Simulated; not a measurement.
WSi2, response to strain

Consider WSi₂ (space group I4/mmm, No. 139; a = 3.229 Å, c = 7.870 Å; relaxed with 0.1 eV smearing).

Strains are applied to the cell and any free atomic positions relax.

The values are results of PBE, no SOC, not measurements.

Candidates:
(a) isotropic strain +1.00 %
(b) isotropic strain −2.50 %
(c) isotropic strain +1.50 %
(d) isotropic strain −3.00 %
(e) isotropic strain +0.50 %

Notes on the quantities. energy relative to the base: free energy F.

Question: Order them by energy relative to the base, highest first.

Answer: (d) isotropic strain −3.00 % (+84 meV/atom), (b) isotropic strain −2.50 % (+57 meV/atom), (c) isotropic strain +1.50 % (+18 meV/atom), (a) isotropic strain +1.00 % (+8.1 meV/atom), (e) isotropic strain +0.50 % (+2.1 meV/atom)

Stability against distortions was not tested. The final runs are not spin-polarised.
